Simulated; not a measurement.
Starting structure for a constructed model of the (0001) surface of hcp Zr, a layer of Ni in place of the second plane (bottom of the slab: a bare face, its two planes held).

```
CELL_PARAMETERS angstrom
      3.23249     0.00000     0.00000
     -1.61625     2.79942     0.00000
      0.00000     0.00000    28.50000
ATOMIC_POSITIONS crystal
  Zr 0.66667 0.33333 0.28398
  Zr 0.33333 0.66667 0.37468
  Zr 0.66667 0.33333 0.46539
  Zr 0.33333 0.66667 0.55609
  Ni 0.66667 0.33333 0.63605
  Zr 0.33333 0.66667 0.71602
```

All values below come from PBE (plane waves to 420 eV, PAW).

Model: 6-atom slab, 12.3 Å thick at the start, 13x13x1 mesh, Fermi-Dirac 0.1 eV, dipole correction, 2 atoms held, the rest relaxed; held to the start's symmetry, so lower structures may exist; spin-polarised, no spin-orbit, no U. Held atoms (counted from 1): 1, 2.

### Question
Which atoms move most when this structure relaxes, how far, and what energy is gained?

### Answer
the energy falls by 0.67 eV. The run ends with a moment of 0.5 μB a cell. It is one candidate, not shown to be the stable structure of the face. Moves over a fifth of the largest (Å, atoms counted from 1):

```json
[
 {"atom": "Zr6", "Δx": "0.00", "Δy": "0.00", "Δz": "-0.78"},
 {"atom": "Ni5", "Δx": "0.00", "Δy": "0.00", "Δz": "-0.24"}
]
```

Path of the relaxation:

```tsv
step	E − E_final (eV)	largest force component (eV/Å)
1	0.671	1.370
2	0.305	1.118
3	0.089	0.594
4	0.027	0.220
5	0.002	0.089
6	0.000	0.019
7	0.000	0.018
```
